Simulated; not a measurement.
InGaZnO₄ (R3m, No. 160, 7 atoms in the cell; start mp-1215688), treated with dielectric-dependent PBEsol hybrid (plane waves, PAW).

Run with plane-wave cutoff 460 eV, 8×8×8 k mesh, Fermi–Dirac smearing 0.01 eV, exact-exchange fraction 0.216 as found, scalar-relativistic PAW data made under PBE.

Cell (relaxed with PBEsol):

```cif
data_Ga3In3O12Zn3
_chemical_formula_sum 'Zn3 In3 Ga3 O12'
_space_group_name_H-M_alt 'R3m :H'
_space_group_IT_number 160
_space_group_name_Hall 'R 3 -2"'
_cell_length_a 3.31460
_cell_length_b 3.31460
_cell_length_c 25.75041
_cell_angle_alpha 90.000
_cell_angle_beta 90.000
_cell_angle_gamma 120.000
loop_
_atom_site_label
_atom_site_type_symbol
_atom_site_symmetry_multiplicity
_atom_site_Wyckoff_symbol
_atom_site_fract_x
_atom_site_fract_y
_atom_site_fract_z
_atom_site_occupancy
Zn1 Zn 3 a 0.00000 0.00000 0.78131 1
In1 In 3 a 0.00000 0.00000 0.99706 1
Ga1 Ga 3 a 0.00000 0.00000 0.21286 1
O1 O 3 a 0.00000 0.00000 0.70491 1
O2 O 3 a 0.00000 0.00000 0.28876 1
O3 O 3 a 0.00000 0.00000 0.87883 1
O4 O 3 a 0.00000 0.00000 0.13627 1
```
(The calculation used a cell of 7 atoms; values per cell refer to that cell.)

**Question.** Give the computed band gap.

**Answer.** 
* **band gap**: 3.25 eV (on the SCF k mesh)

Note: cell and atoms aren't relaxed at this level (largest force component 0.23 eV/Å, pressure -4.6 GPa).

Spin–orbit coupling is not included.

The computed numbers hold no vibrational or temperature effects.

It cost around 30 core-minutes (rough) of CPU time.

A start named mp-… is a Materials Project structure, which need not be a measured phase.
